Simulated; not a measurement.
The reference is TiSe₂ in the CdI2 type structure (space group P-3m1, No. 164; layered, stacked along the Cartesian z axis; relaxed with 0.1 eV smearing).

```xyz
3
Lattice="3.5416 0.0000 0.0000 -1.7708 3.0671 0.0000 0.0000 0.0000 6.0712" Properties=species:S:1:pos:R:3 pbc="T T T"
Ti     0.0000     0.0000     0.0000
Se     0.0000     2.0447     1.5228
Se     1.7708     1.0224     4.5484
```

Cartesian axes are those of the cell as printed.

Method: r2SCAN+rVV10, no spin-orbit coupling.

Now apply this change: the cell is scaled by 1.0294 in all directions; the atoms relax in the strained cell.

Q: Predict the stress tensor and what it implies for the stiffness.

A: Stress of the strained cell less that of the base (GPa, compression positive):
```
   -4.0     0.0     0.0
    0.0    -4.0     0.0
    0.0     0.0    -1.3
```

Then B = −ΔP/(ΔV/V₀) with ΔV/V₀ = 0.0908 gives secant stiffness values (nonlinear terms included at this strain): B (at held cell shape, above the free-shape value) ≈ 34 GPa.

As a check, the harmonic strain energy −½ V₀ Δσ:ε is 19 meV/atom; the computed energy rise is 21 meV/atom.

No phonon test of stability was made. All final runs are without spin polarisation.
